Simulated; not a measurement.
```yaml
crystal:
  lattice:
    - [7.73567, 0.00007, -0.03969]
    - [0.00011, 7.73565, 0.03882]
    - [0.16181, 1.76800, 30.89775]
  atoms:
    - { symbol: Si, position: [0.01693, 0.99055, 0.07222] }
    - { symbol: Si, position: [0.51995, 0.99076, 0.07239] }
    - { symbol: Si, position: [0.02881, 0.48201, 0.07461] }
    - { symbol: Si, position: [0.52399, 0.46817, 0.07730] }
    - { symbol: P, position: [0.27028, 0.00327, 0.03171] }
    - { symbol: Si, position: [0.76075, 0.07712, 0.02764] }
    - { symbol: Si, position: [0.27980, 0.50919, 0.03008] }
    - { symbol: P, position: [0.77646, 0.42399, 0.03853] }
    - { symbol: Si, position: [0.77699, 0.20849, 0.16260] }
    - { symbol: Si, position: [0.27255, 0.20687, 0.16521] }
    - { symbol: Si, position: [0.77274, 0.71441, 0.16247] }
    - { symbol: Si, position: [0.27346, 0.71248, 0.15990] }
    - { symbol: Si, position: [0.03089, 0.22118, 0.11918] }
    - { symbol: Si, position: [0.51926, 0.21301, 0.12162] }
    - { symbol: Si, position: [0.01670, 0.72787, 0.11662] }
    - { symbol: Si, position: [0.52919, 0.72374, 0.11613] }
    - { symbol: Si, position: [0.02494, 0.93568, 0.25212] }
    - { symbol: Si, position: [0.52333, 0.93789, 0.25165] }
    - { symbol: Si, position: [0.02226, 0.43966, 0.25008] }
    - { symbol: Si, position: [0.52424, 0.44037, 0.25037] }
    - { symbol: Si, position: [0.27337, 0.94394, 0.20746] }
    - { symbol: Si, position: [0.77523, 0.94994, 0.20779] }
    - { symbol: Si, position: [0.27334, 0.45361, 0.20623] }
    - { symbol: Si, position: [0.77286, 0.45043, 0.20578] }
    - { symbol: Si, position: [0.77304, 0.16817, 0.33950] }
    - { symbol: Si, position: [0.27295, 0.17165, 0.33980] }
    - { symbol: Si, position: [0.77478, 0.66614, 0.33963] }
    - { symbol: Si, position: [0.27376, 0.65991, 0.33922] }
    - { symbol: Si, position: [0.02386, 0.18010, 0.29511] }
    - { symbol: Si, position: [0.52242, 0.18030, 0.29518] }
    - { symbol: Si, position: [0.02331, 0.67322, 0.29545] }
    - { symbol: Si, position: [0.52509, 0.67588, 0.29546] }
    - { symbol: Si, position: [0.03082, 0.89503, 0.42681] }
    - { symbol: Si, position: [0.51862, 0.88903, 0.42445] }
    - { symbol: Si, position: [0.01651, 0.39835, 0.42997] }
    - { symbol: Si, position: [0.52932, 0.39502, 0.43064] }
    - { symbol: Si, position: [0.27220, 0.90392, 0.38071] }
    - { symbol: Si, position: [0.77665, 0.90557, 0.38349] }
    - { symbol: Si, position: [0.27381, 0.40544, 0.38683] }
    - { symbol: Si, position: [0.77250, 0.40731, 0.38419] }
    - { symbol: P, position: [0.77517, 0.05425, 0.50769] }
    - { symbol: Si, position: [0.27856, 0.13736, 0.51665] }
    - { symbol: Si, position: [0.76279, 0.70966, 0.51805] }
    - { symbol: P, position: [0.27077, 0.63410, 0.51452] }
    - { symbol: Si, position: [0.02850, 0.13159, 0.47191] }
    - { symbol: Si, position: [0.52219, 0.12027, 0.46931] }
    - { symbol: Si, position: [0.01794, 0.64082, 0.47380] }
    - { symbol: Si, position: [0.52053, 0.64230, 0.47385] }
    - { symbol: Ti, position: [0.41881, 0.48054, 0.94938] }
    - { symbol: Ti, position: [0.82403, 0.27849, 0.95298] }
    - { symbol: Ti, position: [0.22710, 0.07396, 0.94984] }
    - { symbol: Ti, position: [0.62264, 0.87541, 0.95019] }
    - { symbol: Ti, position: [0.02325, 0.67508, 0.94819] }
    - { symbol: Ti, position: [0.72312, 0.60829, 0.81954] }
    - { symbol: Ti, position: [0.12250, 0.40819, 0.81934] }
    - { symbol: Ti, position: [0.52426, 0.20892, 0.81992] }
    - { symbol: Ti, position: [0.92337, 0.00959, 0.81958] }
    - { symbol: Ti, position: [0.32403, 0.80885, 0.81878] }
    - { symbol: Si, position: [0.42363, 0.51292, 0.79970] }
    - { symbol: Si, position: [0.82329, 0.31359, 0.79928] }
    - { symbol: Si, position: [0.22353, 0.11402, 0.79951] }
    - { symbol: Si, position: [0.62372, 0.91420, 0.80000] }
    - { symbol: Si, position: [0.02317, 0.71351, 0.80009] }
    - { symbol: Si, position: [0.72277, 0.57397, 0.97532] }
    - { symbol: Si, position: [0.12978, 0.36727, 0.97332] }
    - { symbol: Si, position: [0.51911, 0.17677, 0.96948] }
    - { symbol: Si, position: [0.92642, 0.96456, 0.97097] }
    - { symbol: Si, position: [0.31762, 0.77364, 0.98809] }
    - { symbol: Si, position: [0.52333, 0.69297, 0.88575] }
    - { symbol: Si, position: [0.92446, 0.49251, 0.88545] }
    - { symbol: Si, position: [0.32363, 0.29266, 0.88524] }
    - { symbol: Si, position: [0.72314, 0.09229, 0.88662] }
    - { symbol: Si, position: [0.12347, 0.89138, 0.88521] }
    - { symbol: Si, position: [0.62388, 0.39239, 0.88612] }
    - { symbol: Si, position: [0.02362, 0.19236, 0.88596] }
    - { symbol: Si, position: [0.42325, 0.99132, 0.88539] }
    - { symbol: Si, position: [0.82292, 0.79287, 0.88576] }
    - { symbol: Si, position: [0.22386, 0.59246, 0.88533] }
    - { symbol: Ti, position: [0.52423, 0.73209, 0.72661] }
    - { symbol: Ti, position: [0.92348, 0.53249, 0.72697] }
    - { symbol: Ti, position: [0.32408, 0.33150, 0.72769] }
    - { symbol: Ti, position: [0.72323, 0.13141, 0.72698] }
    - { symbol: Ti, position: [0.12256, 0.93116, 0.72717] }
    - { symbol: Ti, position: [0.62281, 0.46308, 0.59622] }
    - { symbol: Ti, position: [0.02338, 0.26266, 0.59817] }
    - { symbol: Ti, position: [0.41902, 0.06778, 0.59719] }
    - { symbol: Ti, position: [0.82427, 0.86714, 0.59395] }
    - { symbol: Ti, position: [0.22690, 0.66199, 0.59662] }
    - { symbol: Si, position: [0.51961, 0.77399, 0.57763] }
    - { symbol: Si, position: [0.92646, 0.56355, 0.57481] }
    - { symbol: Si, position: [0.31798, 0.38198, 0.55809] }
    - { symbol: Si, position: [0.72307, 0.17323, 0.57124] }
    - { symbol: Si, position: [0.12956, 0.96701, 0.57338] }
    - { symbol: Si, position: [0.62372, 0.42748, 0.74654] }
    - { symbol: Si, position: [0.02328, 0.22686, 0.74644] }
    - { symbol: Si, position: [0.42369, 0.02613, 0.74683] }
    - { symbol: Si, position: [0.82331, 0.82655, 0.74723] }
    - { symbol: Si, position: [0.22353, 0.62704, 0.74704] }
    - { symbol: Si, position: [0.42327, 0.54710, 0.66109] }
    - { symbol: Si, position: [0.82306, 0.34888, 0.66068] }
    - { symbol: Si, position: [0.22393, 0.14840, 0.66113] }
    - { symbol: Si, position: [0.62395, 0.94845, 0.66049] }
    - { symbol: Si, position: [0.02363, 0.74830, 0.66062] }
    - { symbol: Si, position: [0.72319, 0.64854, 0.65997] }
    - { symbol: Si, position: [0.12347, 0.44715, 0.66124] }
    - { symbol: Si, position: [0.52349, 0.24886, 0.66072] }
    - { symbol: Si, position: [0.92460, 0.04845, 0.66107] }
    - { symbol: Si, position: [0.32363, 0.84838, 0.66131] }
```

The first 48 atoms are the substrate (Si), the rest the film (TiSi2-C49).

Calculation: PBE (plane waves to 420 eV, PAW). Spin–orbit coupling is left out; the runs are not spin-polarised; PBE gaps are too small against experiment. Its k-point mesh 4×4×1, Fermi–Dirac width 0.05 eV.

**Question.** Describe the bonding at the interfaces and give the barriers.

**Answer.** A periodic stack without vacuum, C49 TiSi2 (0 1 0) on silicon (0 0 1), P on 2 of 4 substrate sites at each interface (film strained to the substrate, started from cuts of the bulks and a machine-learned relaxation): substrate slab Si44P4, film Ti20Si40, surface cells [[2, 0], [2, 2]] and [[-1, 2], [-2, -1]], film strained by -3.3 and -2.5 %, outermost planes Si/Si and Si/Si as cut, which need not be the usual terminations and can put a slab off its formula.
- interface area: 59.8 Å²
- period: 30.89 Å
- gaps between the outermost planes at the two interfaces: 1.24 and 1.22 Å
- Si–Si contacts across the interfaces within 1.22 times the sum of covalent radii: 8, mean 2.47 Å
- Si–Ti contacts across the interfaces within 1.22 times the sum of covalent radii: 6, mean 2.88 Å
- P–Si contacts across the interfaces within 1.22 times the sum of covalent radii: 4, mean 2.29 Å
- P–Ti contacts across the interfaces within 1.22 times the sum of covalent radii: 4, mean 2.78 Å
- hole barrier (PBE): 0.51 eV
- electron barrier (PBE): 0.10 eV
